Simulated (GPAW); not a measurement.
**Short convergence ladders for GaP (R3m, 2 atoms in the cell)**

```yaml
crystal:
  lattice:
    - [0.00000, 2.73318, 2.73318]
    - [2.73318, 0.00000, 2.73318]
    - [2.73318, 2.73318, 0.00000]
  atoms:
    - { symbol: Ga, position: [0.00528, 0.00528, 0.00528] }
    - { symbol: P, position: [0.25000, 0.25000, 0.25000] }
```

Base method: PBE, GPAW PAW datasets PBE (gpaw-data 1.0.1) (plane waves; GPAW).

Base settings: mode = pw; ecut = 600 eV; xc = PBE; kpts = 7 7 7; mesh shift (steps) = 0 0 0; occupations.name = fermi-dirac; occupations.width = 0.02 eV; nbands = -4; convergence.density = 1e-05 e/electron; convergence.energy = 1e-05 eV/electron.

**The setting conv density**

Moved along: convergence.energy, convergence.eigenstates.

The mesh stays at the base's, so the ladder's end is converged at best in this setting alone.

Only quantities that move along the ladder and can be compared are tabulated.

```tsv
convergence.density	pressure (GPa)	largest difference of a force vector from the last step's (eV/Å)	gap on the mesh (eV)
0.01 e/electron	3.49	0.037	1.500
0.001 e/electron	3.80	0.004	1.522
0.0001 e/electron	3.81	0.004	1.524
1e-05 e/electron	3.81	0.000	1.524
1e-06 e/electron	3.81	0.000	1.524
1e-07 e/electron	3.81	0.000	1.524
```

Coarsest convergence.density that holds the forces within 0.02 eV/Å of the last step, with all finer ones: 0.001 e/electron; the step before is off by 0.037 eV/Å.

Coarsest convergence.density that holds the pressure within 0.2 GPa of the last step, with all finer ones: 0.001 e/electron; the step before is off by 0.32 GPa.

Coarsest convergence.density that holds the gap on the mesh within 0.01 eV of the last step, with all finer ones: 0.001 e/electron; the step before is off by 0.024 eV.

**The width of Fermi-Dirac smearing**

The mesh stays at the base's, so the ladder's end is converged at best in this setting alone.

Only quantities that move along the ladder and can be compared are tabulated.

```tsv
occupations.width	free energy less the last step's (meV/atom)	pressure (GPa)	largest difference of a force vector from the last step's (eV/Å)
1 eV	-327.74	7.54	0.106
0.5 eV	-27.57	4.22	0.034
0.2 eV	-0.29	3.81	0.002
0.1 eV	0.00	3.81	0.000
```

Widest occupations.width that holds the free energy within 2 meV/atom of the last step, with all finer ones: 0.2 eV; the step before is off by 28 meV/atom.

Widest occupations.width that holds the pressure within 1 GPa of the last step, with all finer ones: 0.5 eV; the step before is off by 3.7 GPa.

Widest occupations.width that holds the forces within 0.005 eV/Å of the last step, with all finer ones: 0.2 eV; the step before is off by 0.034 eV/Å.

On the base run: the starting cell has typed, rounded lattice constants, without a prior relaxation at this level. Its lattice was rescaled by up to half a per cent. One atom was moved a little off its site on purpose. In the base run, with a pressure of about 4 GPa the cell is away from its equilibrium volume at this level.
